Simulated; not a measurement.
The parent structure is LiF in the rock salt structure (space group Fm-3m, No. 225; a = 4.0680 Å). Axes: x, y, z lie along the cube axes.

Computed with PBE, spin-orbit coupling left out.

Strains are applied to the cell and any free atomic positions relax.

One change was made to it. Results:

| quantity | base | after |
|---|---|---|
| pressure (mean of the normal stresses, compression positive) | 0.00 GPa | 0.02 GPa |
| energy relative to the base (free energy F) | 0 meV/atom | +1.3 meV/atom |
| gap character | direct at Γ | direct at Γ |

**Question.** Name the change that was made.
A. tensor shear ε_xy = +2.00 %
B. tensor shear ε_xy = +1.43 %
C. tensor shear ε_xy = +0.29 %

**Answer.** B, tensor shear ε_xy = +1.43 %. For comparison, the energy relative to the base in the other runs: tensor shear ε_xy = +2.00 % gives +2.5 meV/atom; tensor shear ε_xy = +0.29 % gives 0.0 meV/atom.

Stability against distortions was not tested. k-point labels follow each cell's own Brillouin zone.
